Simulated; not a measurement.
Ge on the Si site in silicon. All values below come from PBE, PAW (plane waves to 420 eV).

The input as run:

Input:
```yaml
crystal:
  lattice:
    - [10.94, 0.0, 0.0]
    - [0.0, 10.94, 0.0]
    - [0.0, 0.0, 10.94]
  atoms:
    - { symbol: Ge, position: [0.0050034558, 0.0021575897, -0.0006241361] }
    - { symbol: Si, position: [0.0027595853, 0.2515606849, 0.2455247055] }
    - { symbol: Si, position: [0.1289796486, 0.1223460204, 0.1223170728] }
    - { symbol: Si, position: [0.1253519078, 0.3753670396, 0.374353295] }
    - { symbol: Si, position: [0.2492122083, -0.0009266128, 0.2446520955] }
    - { symbol: Si, position: [0.24922942, 0.2471915814, -0.0046473972] }
    - { symbol: Si, position: [0.375246977, 0.1247698356, 0.3742497926] }
    - { symbol: Si, position: [0.3744269203, 0.3746178548, 0.1245501898] }
    - { symbol: Si, position: [-0.0007314026, -0.0003364193, 0.5001692828] }
    - { symbol: Si, position: [-0.0030231456, 0.2470503857, 0.7534985248] }
    - { symbol: Si, position: [0.1244048852, 0.1255491437, 0.6248548654] }
    - { symbol: Si, position: [0.1257662262, 0.3747984155, 0.8752214622] }
    - { symbol: Si, position: [0.2505175885, -0.0014879306, 0.7447466702] }
    - { symbol: Si, position: [0.2496298103, 0.249345372, 0.5003334759] }
    - { symbol: Si, position: [0.3749376791, 0.1257975916, 0.8751916981] }
    - { symbol: Si, position: [0.3748676115, 0.3751286044, 0.6241983026] }
    - { symbol: Si, position: [0.0006223865, 0.5001829539, -0.0005059124] }
    - { symbol: Si, position: [0.0045599019, 0.7516960779, 0.2474682173] }
    - { symbol: Si, position: [0.1248886613, 0.6253523742, 0.124265003] }
    - { symbol: Si, position: [0.1253271502, 0.874402852, 0.375461705] }
    - { symbol: Si, position: [0.2497351776, 0.5000549727, 0.2507769373] }
    - { symbol: Si, position: [0.2460687545, 0.753771157, 0.0006348174] }
    - { symbol: Si, position: [0.3751855739, 0.6251546111, 0.374213589] }
    - { symbol: Si, position: [0.374382103, 0.8746901752, 0.1245539099] }
    - { symbol: Si, position: [0.0001631111, 0.4997920333, 0.4992209435] }
    - { symbol: Si, position: [-0.0040293706, 0.74653082, 0.7513447201] }
    - { symbol: Si, position: [0.1254921262, 0.6256546788, 0.6249225929] }
    - { symbol: Si, position: [0.128136718, 0.8744471952, 0.879464831] }
    - { symbol: Si, position: [0.2507738008, 0.4998231751, 0.7502162168] }
    - { symbol: Si, position: [0.2498671056, 0.749751643, 0.4992270561] }
    - { symbol: Si, position: [0.3751338275, 0.6255915682, 0.8755558073] }
    - { symbol: Si, position: [0.3742724445, 0.8746252849, 0.6249161191] }
    - { symbol: Si, position: [0.4999306874, 0.0003774348, -0.0007276835] }
    - { symbol: Si, position: [0.4992745507, 0.2502457536, 0.2496998118] }
    - { symbol: Si, position: [0.6242870504, 0.1253845017, 0.1248563137] }
    - { symbol: Si, position: [0.6256144797, 0.3751604226, 0.3755229376] }
    - { symbol: Si, position: [0.7449302783, 0.0020346111, 0.2495125691] }
    - { symbol: Si, position: [0.7456958523, 0.2526800501, -0.0020906826] }
    - { symbol: Si, position: [0.8755310322, 0.1244153897, 0.3752302608] }
    - { symbol: Si, position: [0.8742303081, 0.3748254566, 0.1247678505] }
    - { symbol: Si, position: [0.5003284651, -0.0007172484, 0.4997666552] }
    - { symbol: Si, position: [0.4995885328, 0.2507004993, 0.7501295373] }
    - { symbol: Si, position: [0.6254435545, 0.1247417752, 0.6243570662] }
    - { symbol: Si, position: [0.6255077839, 0.3747753466, 0.8756070179] }
    - { symbol: Si, position: [0.7459305091, 0.0034562354, 0.7487458113] }
    - { symbol: Si, position: [0.7500170696, 0.2496396952, 0.4992606262] }
    - { symbol: Si, position: [0.8803941009, 0.1248298174, 0.8740232591] }
    - { symbol: Si, position: [0.8751131402, 0.3746438219, 0.6242671147] }
    - { symbol: Si, position: [0.4999331378, 0.5004507919, -0.0006849092] }
    - { symbol: Si, position: [0.5004342067, 0.7493194522, 0.2501584416] }
    - { symbol: Si, position: [0.6249941926, 0.6242101205, 0.1252298719] }
    - { symbol: Si, position: [0.6245088637, 0.8752934627, 0.3755911423] }
    - { symbol: Si, position: [0.7494477237, 0.5004983497, 0.250351316] }
    - { symbol: Si, position: [0.7476014249, 0.7458306911, 0.0026349592] }
    - { symbol: Si, position: [0.8749015389, 0.6242584554, 0.3753423471] }
    - { symbol: Si, position: [0.8728770217, 0.8779405082, 0.1291140836] }
    - { symbol: Si, position: [0.5003238707, 0.4996752664, 0.5006829644] }
    - { symbol: Si, position: [0.4992145996, 0.7501055299, 0.7502208938] }
    - { symbol: Si, position: [0.624666734, 0.6244255525, 0.6245144814] }
    - { symbol: Si, position: [0.6256567512, 0.87463326, 0.8753331127] }
    - { symbol: Si, position: [0.7505790613, 0.4995524827, 0.7503757669] }
    - { symbol: Si, position: [0.7498361951, 0.7504581889, 0.4993366635] }
    - { symbol: Si, position: [0.8754084307, 0.6250529506, 0.8742878448] }
    - { symbol: Si, position: [0.8743748932, 0.8745057326, 0.6252042686] }
  host:
    repeats: [2, 2, 2]
    atoms:
      - { symbol: Si, position: [0.0, 0.0, 0.0] }
      - { symbol: Si, position: [0.0, 0.5, 0.5] }
      - { symbol: Si, position: [0.25, 0.25, 0.25] }
      - { symbol: Si, position: [0.25, 0.75, 0.75] }
      - { symbol: Si, position: [0.5, 0.0, 0.5] }
      - { symbol: Si, position: [0.5, 0.5, 0.0] }
      - { symbol: Si, position: [0.75, 0.25, 0.75] }
      - { symbol: Si, position: [0.75, 0.75, 0.25] }
basis:
  ecutwfc: 420
  ecutrho_ratio: 4
  xc_grid: 2
kpoints:
  mp_grid: { grid: [2, 2, 2], shift: [0.5, 0.5, 0.5] }
hamiltonian:
  xc: pbe
  dispersion: none
  pseudopotentials: { kind: paw }
scf:
  n_extra_bands: 10
  occupations: { method: fermi_dirac, width: 0.01 }
relax:
  f_tol: 0.02
  max_steps: 90
checkpoint:
  write: qp0m0.run
  write_every: 1000
output:
  forces: true
```

Log, shortened and rounded:

```
Relaxation: its limit of steps is 90 (relax.max_steps)
WARN dft: RAYON_NUM_THREADS=4 ignored (pool sized by the plan → 4); use --threads N
Pseudopotentials: kind: paw
Pseudopotential: Ge, paw, valence charge 14
Pseudopotential: Si, paw, valence charge 4
Functional definition: PBE
Crystal: 64 atoms, lattice volume = 1309.339 Å³
Basis set: ecut = 420 eV, 25677 PW (Γ), exchange–correlation on 150×150×150 points (8 copies of the dense FFT grid, shifted against one another)
Bands: 143, of which v1, the nominal top of the filled ones, is band 133 counted from 1 (132 counted from 0)
Symmetry: 1 space group operations
Space group: P1 (ITA 1), of the structure as read, at distance tolerance 1.1e-4 Å
k-points: 4 of 8 (time reversal used)
Initial density: superposition of atomic densities (neutral atoms: chi_scale 0, normalization atom), corrected by the library's trained network
Initial wavefunctions: pseudopotential atomic-orbital guess
Eigensolver: davidson
Functional: x = pbe(κ = 0.804, μ = 0.219515), c = pbe(β = 0.066725)
SCF iter   1: F=—  HF=-44350.350003 eV  |F-HF|=—  |Δ(HF+E_count)|=         —  Δρ=1.24e-3  dr2=1.56e-2  ethr=1.77e-3  ⟨swp⟩=7.0  Hψ=2976  notcnv=0
all-band conjugate gradients solve this SCF's bands
preconditioner: auto → Resta (q_TF=auto, 2.092 Å⁻¹)
SCF iter   2: F=—  HF=-44350.355908 eV  |F-HF|=—  |Δ(HF+E_count)|=   5.90e-3  Δρ=6.51e-4  dr2=3.98e-3  ethr=5.87e-6  ⟨swp⟩=3.0  Hψ=1300  notcnv=0  defer=12
SCF iter   3: F=—  HF=-44350.357064 eV  |F-HF|=—  |Δ(HF+E_count)|=   1.16e-3  Δρ=1.94e-4  dr2=4.19e-4  ethr=1.50e-6  ⟨swp⟩=2.0  Hψ=1120  notcnv=0  defer=12
SCF iter   4: F=—  HF=-44350.356830 eV  |F-HF|=—  |Δ(HF+E_count)|=   2.34e-4  Δρ=6.90e-5  dr2=8.04e-5  ethr=1.57e-7  ⟨swp⟩=2.2  Hψ=978  notcnv=0  defer=12
iter 5 did not close the SCF: its close was put off for the readings that it lacked (scf_convergence_deferred on its scf_iter line)
SCF iter   5: F=-44350.356856 eV  HF=-44350.356851 eV  |F-HF|=5.71e-6  |Δ(HF+E_count)|=   2.04e-5  Δρ=1.76e-5  dr2=4.78e-6  ethr=3.02e-8  ⟨swp⟩=2.8  Hψ=1059  notcnv=0  defer=12
SCF iter   6: F=-44350.356858 eV  HF=-44350.356857 eV  |F-HF|=6.09e-7  |Δ(HF+E_count)|=   6.32e-6  Δρ=5.19e-6  dr2=4.34e-7  ethr=1.80e-9  ⟨swp⟩=2.0  Hψ=1792  notcnv=0
SCF 1 converged in 6 iterations: F = -44350.356858 eV  dr2 = 4.34e-7
relax step   1: F+E_penalty+E_count = -44350.35685753 eV  Δ(F+E_penalty+E_count) = +0.000e0 eV  max|allowed force component| = 1.476e0 eV/Å  Δτ_max = 0.0000 Å  (6 SCF iters, dr2 threshold 1.00e-5 eV, accepted)
relax step   2: F+E_penalty+E_count = -44350.84390473 eV  Δ(F+E_penalty+E_count) = -4.870e-1 eV  max|allowed force component| = 3.467e-1 eV/Å  Δτ_max = 0.0780 Å  (5 SCF iters, dr2 threshold 1.00e-4 eV, accepted)
relax step   3: F+E_penalty+E_count = -44350.87489825 eV  Δ(F+E_penalty+E_count) = -3.099e-2 eV  max|allowed force component| = 6.853e-3 eV/Å  Δτ_max = 0.0232 Å  (4 SCF iters, dr2 threshold 7.51e-6 eV, accepted)
relax step   4: F+E_penalty+E_count = -44350.87490142 eV  Δ(F+E_penalty+E_count) = -3.172e-6 eV  max|allowed force component| = 6.850e-3 eV/Å  Δτ_max = 0.0000 Å  (4 SCF iters, accepted)
SCF converged after 4 iterations
Stability not checked: this state was not tested for a lower state beside it, because too few of the mixer's solves of this state at the end of the SCF gave a …
Free energy (F): -44350.874901 eV
Harris-Foulkes:  -44350.874901 eV  (|F-HF|=2.26e-8)
Internal energy: -44350.874901 eV  (E = F + TS)
E sigma→0 (E₀):  -44350.874901 eV
Fermi energy:    6.380229 eV
--- Per-component energies (eV) ---
  E_band       = 88.869652
  E_kinetic    = 2637.902779
  E_local      = -5140.280386  (includes V_loc(G=0)·N_el)
  E_nonlocal   = 2049.566549
  E_hartree    = 2005.464304
  E_xc         = -3545.163219
  E_vxc        = -2999.968466  (∫ρ·V_xc dr)
  E_paw        = -34324.828198  (= ΣΔE_a)
  E_vpaw       = -469.278719  (= ΣTr[D̂ρ^β])
  E_aug_tail   = 0.000626  (compensation charges beyond the density's cutoff)
  E_ewald      = -8033.537357
  E_smearing   = -0.000000  (= −TS)
  E_closure    = -0.000000  (closes the sum)
  Σ components = -44350.874901   (vs F -44350.874901, Δ=0.00e0)
  [band-id]    e_kinetic+e_local+e_nonlocal+2·e_hartree+e_vxc+e_vpaw+e_augmentation_tail = 88.870991   (vs E_band 88.869652, Δ=1.34e-3)
--- Forces (eV/Å), atoms counted from 1 ---
  atom   1  Ge     0.00009459    -0.00004700    -0.00171449
  atom   2  Si    -0.00046294     0.00047073    -0.00171118
  atom   3  Si     0.00288774     0.00105175     0.00037418
  atom   4  Si     0.00119879    -0.00306774    -0.00058879
  atom   5  Si     0.00135225     0.00067854    -0.00093544
  atom   6  Si     0.00026811     0.00014513     0.00165038
  atom   7  Si    -0.00148872    -0.00094220    -0.00310806
  atom   8  Si    -0.00060873    -0.00105064    -0.00012263
  atom   9  Si     0.00105600    -0.00012564    -0.00052130
  atom  10  Si     0.00429763     0.00072191    -0.00131128
  atom  11  Si     0.00163117     0.00200562    -0.00060690
  atom  12  Si     0.00003740    -0.00008672    -0.00094810
  atom  13  Si     0.00147884     0.00058738     0.00142077
  atom  14  Si    -0.00024911    -0.00029539    -0.00032135
  atom  15  Si     0.00070094    -0.00122340     0.00225602
  atom  16  Si    -0.00122838     0.00098622    -0.00111124
  atom  17  Si     0.00169629     0.00000842     0.00061525
  atom  18  Si     0.00135594     0.00103615    -0.00232333
  atom  19  Si     0.00181332    -0.00251939    -0.00100712
  atom  20  Si     0.00104768     0.00223009     0.00125832
  atom  21  Si     0.00233187     0.00023273    -0.00303872
  atom  22  Si     0.00212484     0.00010685     0.00299067
  atom  23  Si    -0.00073078     0.00182854    -0.00075736
  atom  24  Si     0.00233700     0.00010489    -0.00040204
  atom  25  Si     0.00208479     0.00070105    -0.00100242
  atom  26  Si     0.00194788     0.00176864    -0.00115786
  atom  27  Si     0.00248713    -0.00007184     0.00254109
  atom  28  Si    -0.00061528     0.00271278     0.00030534
  atom  29  Si    -0.00001011    -0.00088981     0.00168579
  atom  30  Si     0.00121044    -0.00050541    -0.00149308
  atom  31  Si    -0.00050304     0.00102031     0.00132730
  atom  32  Si     0.00105613    -0.00022263     0.00157217
  atom  33  Si    -0.00154742    -0.00058431    -0.00022490
  atom  34  Si    -0.00117169    -0.00400791    -0.00115582
  atom  35  Si    -0.00346864     0.00185247     0.00026172
  atom  36  Si    -0.00329752    -0.00013038    -0.00084448
  atom  37  Si    -0.00007528    -0.00027160    -0.00054078
  atom  38  Si    -0.00163845     0.00037214     0.00155273
  atom  39  Si     0.00046108    -0.00046059    -0.00125246
  atom  40  Si     0.00087686    -0.00109402    -0.00011408
  atom  41  Si    -0.00147140     0.00367921    -0.00038725
  atom  42  Si    -0.00156544     0.00033106     0.00063758
  atom  43  Si    -0.00142720    -0.00189098     0.00029899
  atom  44  Si    -0.00183995     0.00087443     0.00263910
  atom  45  Si    -0.00173540     0.00028550     0.00215439
  atom  46  Si    -0.00359961    -0.00009404    -0.00021656
  atom  47  Si     0.00007281    -0.00637677     0.00684993
  atom  48  Si     0.00242937    -0.00054914     0.00161776
  atom  49  Si    -0.00138772    -0.00079203    -0.00085896
  atom  50  Si    -0.00259426    -0.00003498    -0.00151001
  atom  51  Si    -0.00144030    -0.00165705    -0.00080086
  atom  52  Si     0.00008615    -0.00083879    -0.00058558
  atom  53  Si    -0.00153929    -0.00153245    -0.00274943
  atom  54  Si    -0.00191749     0.00031072    -0.00099599
  atom  55  Si     0.00212415     0.00102869    -0.00248119
  atom  56  Si     0.00220620     0.00144877     0.00024556
  atom  57  Si     0.00112152    -0.00024468     0.00044350
  atom  58  Si    -0.00045613     0.00068106     0.00281406
  atom  59  Si    -0.00207186    -0.00090806    -0.00094273
  atom  60  Si    -0.00190994     0.00042853    -0.00098758
  atom  61  Si    -0.00230765    -0.00171035    -0.00090046
  atom  62  Si    -0.00218842     0.00291675    -0.00003780
  atom  63  Si    -0.00117748     0.00080819     0.00472407
  atom  64  Si     0.00184261     0.00080739    -0.00046441
  max |Σ_I F_I| component: 8.14e-6 eV/Å
--- Band table ---
  band table: none
--- Relaxed structure (4 steps of the walk, 4 accepted, 0 SCFs on fresh bases) ---
  F+E_penalty+E_count = -44350.87490142 eV   max|allowed force component| = 6.850e-3 eV/Å
  atoms:
    - { symbol: Ge, position: [-0.000141, -2.20915e-05, -0.000321] }
    - { symbol: Si, position: [-3.22408e-05, 0.250542, 0.250293] }
    - { symbol: Si, position: [0.126977, 0.127060, 0.126787] }
    - { symbol: Si, position: [0.124927, 0.375282, 0.375039] }
    - { symbol: Si, position: [0.250457, 3.4149e-05, 0.250296] }
    - { symbol: Si, position: [0.250490, 0.250530, -0.000263] }
    - { symbol: Si, position: [0.375246, 0.125026, 0.375023] }
    - { symbol: Si, position: [0.375193, 0.375303, 0.124752] }
    - { symbol: Si, position: [-0.000119, -7.50227e-05, 0.499713] }
    - { symbol: Si, position: [-0.000159, 0.250589, 0.749113] }
    - { symbol: Si, position: [0.124822, 0.124918, 0.624689] }
    - { symbol: Si, position: [0.124885, 0.374998, 0.874744] }
    - { symbol: Si, position: [0.250430, -9.77792e-05, 0.749116] }
    - { symbol: Si, position: [0.249907, 0.249958, 0.499769] }
    - { symbol: Si, position: [0.374922, 0.124923, 0.874695] }
    - { symbol: Si, position: [0.374906, 0.374922, 0.624739] }
    - { symbol: Si, position: [-0.000106, 0.499965, -0.000288] }
    - { symbol: Si, position: [-0.000208, 0.749396, 0.250308] }
    - { symbol: Si, position: [0.124822, 0.624993, 0.124691] }
    - { symbol: Si, position: [0.124850, 0.874975, 0.374705] }
    - { symbol: Si, position: [0.249861, 0.500032, 0.249739] }
    - { symbol: Si, position: [0.250451, 0.749373, -0.000380] }
    - { symbol: Si, position: [0.374904, 0.624957, 0.374701] }
    - { symbol: Si, position: [0.374876, 0.874996, 0.124672] }
    - { symbol: Si, position: [-0.000143, 0.499943, 0.499723] }
    - { symbol: Si, position: [-6.53883e-05, 0.749369, 0.749119] }
    - { symbol: Si, position: [0.124902, 0.624655, 0.624369] }
    - { symbol: Si, position: [0.126977, 0.872834, 0.872595] }
    - { symbol: Si, position: [0.249908, 0.499932, 0.749664] }
    - { symbol: Si, position: [0.249885, 0.749941, 0.499646] }
    - { symbol: Si, position: [0.375223, 0.624659, 0.874635] }
    - { symbol: Si, position: [0.375160, 0.874925, 0.624381] }
    - { symbol: Si, position: [0.499913, -2.9207e-05, -0.000285] }
    - { symbol: Si, position: [0.499990, 0.250042, 0.249722] }
    - { symbol: Si, position: [0.624922, 0.124950, 0.124668] }
    - { symbol: Si, position: [0.624984, 0.374971, 0.374723] }
    - { symbol: Si, position: [0.749327, -7.46456e-05, 0.250287] }
    - { symbol: Si, position: [0.749371, 0.250541, -0.000369] }
    - { symbol: Si, position: [0.874963, 0.124915, 0.374719] }
    - { symbol: Si, position: [0.874932, 0.374992, 0.124691] }
    - { symbol: Si, position: [0.499919, -7.09653e-05, 0.499712] }
    - { symbol: Si, position: [0.499904, 0.249954, 0.749687] }
    - { symbol: Si, position: [0.624636, 0.125006, 0.624372] }
    - { symbol: Si, position: [0.624632, 0.375262, 0.874656] }
    - { symbol: Si, position: [0.749345, 1.69068e-05, 0.749100] }
    - { symbol: Si, position: [0.749954, 0.249953, 0.499646] }
    - { symbol: Si, position: [0.872806, 0.127131, 0.872506] }
    - { symbol: Si, position: [0.874818, 0.375277, 0.624403] }
    - { symbol: Si, position: [0.499938, 0.499986, -0.000286] }
    - { symbol: Si, position: [0.499867, 0.749973, 0.249723] }
    - { symbol: Si, position: [0.624636, 0.624702, 0.124758] }
    - { symbol: Si, position: [0.624621, 0.874920, 0.375016] }
    - { symbol: Si, position: [0.749917, 0.499951, 0.249736] }
    - { symbol: Si, position: [0.749370, 0.749375, -0.000268] }
    - { symbol: Si, position: [0.874847, 0.624651, 0.375046] }
    - { symbol: Si, position: [0.872765, 0.872863, 0.126803] }
    - { symbol: Si, position: [0.499908, 0.499947, 0.499723] }
    - { symbol: Si, position: [0.499948, 0.749989, 0.749671] }
    - { symbol: Si, position: [0.624915, 0.624985, 0.624734] }
    - { symbol: Si, position: [0.624917, 0.875004, 0.874743] }
    - { symbol: Si, position: [0.749899, 0.500031, 0.749703] }
    - { symbol: Si, position: [0.749894, 0.749921, 0.499759] }
    - { symbol: Si, position: [0.874962, 0.624926, 0.874698] }
    - { symbol: Si, position: [0.874907, 0.874962, 0.624690] }
```
